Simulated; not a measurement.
AlB2-type TiB₂

All values below come from LDA (plane waves, PAW).

Settings: plane-wave cutoff 520 eV, 24×24×20 k mesh (along the axes of the cell as run), Fermi–Dirac smearing 0.054 eV (set by the program), no spin polarisation, scalar-relativistic PAW data made under PBE.

Cell: measured lattice: a = b = 3.024 Å, c = 3.220 Å, α = β = 90.00°, γ = 120.00°.

```
Property                                         Result
---------------------------------------------  --------
elastic constant C11                            637 GPa
elastic constant C12                           57.6 GPa
elastic constant C13                           87.8 GPa
elastic constant C33                            439 GPa
elastic constant C44                            255 GPa
elastic constant C66                            290 GPa
Voigt–Reuss–Hill bulk modulus                   240 GPa
Voigt–Reuss–Hill shear modulus (Hill average)   256 GPa
Young modulus                                   566 GPa
Poisson ratio                                     0.106
```

Measured, for comparison: elastic constant C11 660 GPa, elastic constant C12 48 GPa, elastic constant C13 93 GPa, elastic constant C33 432 GPa, elastic constant C44 260 GPa (temperature not stated, no zero-point or thermal correction; as tabulated in Liu et al. (2023), arXiv:2002.00005). Computed (rounded) less measured: elastic constant C11 -3 %, elastic constant C12 +20 %, elastic constant C13 -6 %, elastic constant C33 +2 %, elastic constant C44 -2 %.

Note: the cell isn't this level's own, so it is stretched, under a tension of 9 to 11 GPa. This softens the lattice, and can shift the elastic constants by as much as the few-percent differences from measurement, which therefore aren't those of LDA at its own cell.

Elastic constants are with the ions relaxed.

Static lattice: no zero-point or thermal effects.

The program is an electronic-structure code.
